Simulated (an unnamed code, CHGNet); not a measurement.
## Hf₂Si (I4/mcm, No. 140, 6 atoms in the cell; start mp-9938): properties by level of theory

```
level (code)         equilibrium lattice constant a (Å)  c axis length (Å)
-------------------  ----------------------------------  -----------------
CHGNet 0.3.0                                      6.443              5.443
CHGNet-r²SCAN                                     6.376              5.536
PBE (unnamed code)                                      6.581              5.197
PBE-D3(BJ) (unnamed code)                               6.517              5.145
r²SCAN (unnamed code)                                   6.559              5.170
```

Caveats: the relaxation could not lower the start's symmetry, so the cell can be a saddle point above a distorted one (CHGNet 0.3.0, CHGNet-r²SCAN, PBE, PBE-D3(BJ), r²SCAN). The unnamed code's density-functional and Hartree–Fock values are scalar-relativistic unless marked +SOC, with PAW data made under PBE.

Static lattice: no zero-point or thermal effects.

A start named mp-… is a Materials Project structure, which need not be a measured phase.

The unnamed code is a first-principles code.
